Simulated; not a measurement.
## Nb under a change: x(Y) = 0.5, 2 atoms, Pm-3m

Consider Nb in the bcc (W type) structure (space group Im-3m, No. 229; a = 3.310 Å).

The other end (x = 1) is Y in the bcc (W type) structure (space group Im-3m, No. 229; a hypothetical phase, not in the database extracts checked): 33.00 Å³/atom, gap zero; this end may not be an ambient phase.

Modification: a fraction x = 0.5 of the Nb sites is given to Y, ordered in a cell of 2 atoms (starting symmetry Pm-3m) and fully relaxed.

Calculations: Kohn–Sham DFT with the PBE functional, run with PAW and 420 eV plane waves, no SOC, earlier PAW set. k-mesh 13×13×13 (Γ-centred); smearing 0.05 eV (Fermi–Dirac), for the changed cell.

```tsv
quantity	base	changed	shift
volume per atom	18.13 Å³	23.56 Å³	+5.43 Å³
density	8.51 g/cm³	6.41 g/cm³	-2.10 g/cm³
shortest interatomic distance	2.866 Å	3.128 Å	+0.262 Å
band gap	zero	zero	–
mixing energy (to 0.01 eV only: unlike meshes or grids) (against an end that may be hypothetical)	–	+0.52 eV/atom	–
deviation of the volume from the linear (Vegard-type) interpolation	–	-7.9 %	–
```

Final structure:

```xyz
2
Lattice="3.6116 0.0000 0.0000 0.0000 3.6116 0.0000 0.0000 0.0000 3.6116" Properties=species:S:1:pos:R:3 pbc="T T T"
Y      0.0000     0.0000     0.0000
Nb     1.8058     1.8058     1.8058
```

Cost of the whole job for the changed cell (relaxation, final SCF and bands): around 30 core-seconds (rough).

Each cell is one ordered arrangement of few atoms, which overstates ordering effects compared with a random alloy. Stability against distortions was not tested. All final runs are without spin polarisation. YNb and Y have a high density of states at the Fermi level and may be magnetic at this level.
